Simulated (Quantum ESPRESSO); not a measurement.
Input and output of a self-consistent single point for a sheet of Te2Pt (3 atoms in the cell) (Quantum ESPRESSO).

Method of the run: PBE, PseudoDojo standard norm-conserving (PBE) pseudopotentials (plane waves; Quantum ESPRESSO).

The change in words: lattice scaled in the plane by 0.97; ecutwfc: 85 Ry → 51 Ry. Reference geometry:
```yaml
crystal:
  lattice:
    - [4.10427, 0.00000, 0.00000]
    - [-2.05214, 3.55440, 0.00000]
    - [0.00000, 0.00000, 17.26327]
  atoms:
    - { symbol: Pt, position: [0.00000, 0.00000, 0.50000] }
    - { symbol: Te, position: [0.33333, 0.66667, 0.59452] }
    - { symbol: Te, position: [0.66667, 0.33333, 0.40548] }
```

Reference input (self-consistent single point, DFT, PBE, plane waves, PseudoDojo standard norm-conserving (PBE) pseudopotentials): ecutwfc = 85 Ry; occupations = smearing; smearing = marzari-vanderbilt; degauss = 0.0073499 Ry; potentials = {Pt: Pt.upf, Te: Te.upf}; K_POINTS = automatic 5 5 1 0 0 0; conv_thr = 1e-10 Ry; mixing_beta = 0.3. This run's input differs from it in these lines:

```diff
@@ -11,3 +11,3 @@
    ntyp = 2,
-   ecutwfc = 85,
+   ecutwfc = 51,
    occupations = 'smearing',
@@ -30,4 +30,4 @@
 CELL_PARAMETERS angstrom
-   4.104272106     0.000000000     0.000000000
-  -2.052136053     3.554403908     0.000000000
+   3.981144092     0.000000000     0.000000000
+  -1.990572046     3.447771920     0.000000000
    0.000000000     0.000000000    17.263273000
```

Output, abridged:

```
     Self-consistent Calculation

     iteration #  1     ecut=    51.00 Ry     beta= 0.30

     Threshold (ethr) on eigenvalues was too large:
     Diagonalizing with lowered threshold

     negative rho (up, down):  1.893E-04 0.000E+00

     WARNING: integrated charge=    50.00010730, expected=    50.00000000

     total energy              =    -679.98828166 Ry
     estimated scf accuracy    <       0.19578003 Ry

     iteration #  2     ecut=    51.00 Ry     beta= 0.30

     negative rho (up, down):  1.370E-04 0.000E+00

     WARNING: integrated charge=    50.00008729, expected=    50.00000000

     total energy              =    -680.01258419 Ry
     estimated scf accuracy    <       0.09913910 Ry

     iteration #  3     ecut=    51.00 Ry     beta= 0.30

     negative rho (up, down):  3.208E-05 0.000E+00

     WARNING: integrated charge=    50.00004267, expected=    50.00000000

     total energy              =    -680.02309028 Ry
     estimated scf accuracy    <       0.01433508 Ry

   [... 8 blocks of this kind left out ...]

     iteration # 12     ecut=    51.00 Ry     beta= 0.30

     total energy              =    -680.02409353 Ry
     estimated scf accuracy    <          2.8E-10 Ry

     iteration # 13     ecut=    51.00 Ry     beta= 0.30
     End of self-consistent calculation

     the Fermi energy is     1.3058 ev

!    total energy              =    -680.02409353 Ry
     estimated scf accuracy    <          8.8E-11 Ry
     smearing contrib. (-TS)   =      -0.00027954 Ry
     internal energy E=F+TS    =    -680.02381399 Ry

     convergence has been achieved in  13 iterations

     Forces acting on atoms (cartesian axes, Ry/au):

     atom    1 type  1   force =     0.00000000    0.00000000    0.00000000
     atom    2 type  2   force =    -0.00000000    0.00000000   -0.07010850
     atom    3 type  2   force =     0.00000000   -0.00000000    0.07010850

     Total force =     0.099148     Total SCF correction =     0.000099

          total   stress  (Ry/bohr**3)                   (kbar)     P=     -265.24
  -0.00175779  -0.00000000   0.00000000         -258.58       -0.00        0.00
  -0.00000000  -0.00175779   0.00000000           -0.00     -258.58        0.00
  -0.00000000  -0.00000000  -0.00189364           -0.00       -0.00     -278.56

   JOB DONE.
```

The run converged in 13 iterations. Against the reference run the free energy rises by 1.48 eV/atom, the largest force goes from 2.144 to 1.803 eV/Å and no clean gap remains on the mesh (levels overlap or are partly filled), against 0.32 eV before. Most of the energy rise comes from the lower cutoff, at which the basis is far from complete, and not from the compression. The strongly negative pressure is likewise mostly Pulay stress from that basis, so neither number measures the effect of strain. The full log also holds: “WARNING: integrated charge=    50.00010730, expected=    50.00000000”. The full log also holds: “WARNING: integrated charge=    50.00008729, expected=    50.00000000”.

The starting cell was generated: these elements placed on a structure prototype, without a prior relaxation; it need not be a known phase or ordering of this composition. Its lattice was rescaled in the plane by a random factor within 2.5 % of one. For this run, on top of that: lattice scaled in the plane by 0.97. Spin polarisation is off. Forces in this geometry exceed 1 eV/Å.

Cost on one core of a shared machine: roughly 30 s.
